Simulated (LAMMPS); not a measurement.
Chemical order in Ag (fcc) with 50 % of Ag sites Au, bulk, by atom swaps with MD.

All values are model results, not measurements: classical MD, pair style eam, the elements' _u3.eam files (universal-3 set of Foiles, Baskes and Daw), run in LAMMPS.

```
T (K)  Warren-Cowley parameter Ag-Au, first shell (negative: neighbours more often than at random; error set to 0.002 at least)  energy change
-----  ------------------------------------------------------------------------------------------------------------------------  -------------
260                                                                                                              -0.115 ± 0.003    -3 meV/atom
390                                                                                                              -0.084 ± 0.002    -2 meV/atom
640                                                                                                              -0.057 ± 0.002     0 meV/atom
900                                                                                                              -0.038 ± 0.002    -2 meV/atom
```

The energy change is that from the random to the swapped alloy at the same temperature. Thermal noise in it is as large as its differences between temperatures, so it shows no trend with temperature.

Uncertainties are statistical and leave out the potential's own error.
